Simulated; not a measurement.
**Ru vacancy + W on the Ru site (V_Ru+W_Ru) in hcp Ru**

All values below come from PBE, PAW (plane waves to 420 eV). Set-up: 48-site cell; 4×4×4 shifted k-points; start: the Ru site; Ru 2.66 Å away; no spin–orbit coupling; energies good to tenths of an eV; the relaxation kept the symmetry of the starting site; relaxed from one start, so a lower configuration may exist; flagged in the runs: a host that isn't quite at rest in this cell.

Neighbours after relaxation, in Å: of the emptied site: W 2.59, Ru 2.62, Ru 2.62, Ru 2.64, Ru 2.64, Ru 2.65, Ru 2.71, Ru 2.71 (the shell may go on); of the W atom: Ru 2.64, Ru 2.64, Ru 2.65, Ru 2.65, Ru 2.70, Ru 2.71, Ru 2.71, Ru 2.73 (the shell may go on).

Formation energies E_f are those of the neutral cell. Chemical conditions: host crystal and elements as references (Δμ(Ru) = 0.00 eV, Δμ(W) = 0.00 eV; W taken from its element, since no compound that bounds it was computed at this level; only phases computed here count, gases as isolated molecules at 0 K). Reference phases: Ru: hcp Ru, W: bcc W.

| charge | moment (μB) | largest move off a lattice site (Å) | E_f, host crystal and elements as references (eV) |
|---|---|---|---|
| 0 | not spin-polarised | 0.07 | 2.47 |

Flagged in the runs: a host that isn't quite at rest in this cell.

All states together cost roughly 50 core-minutes.
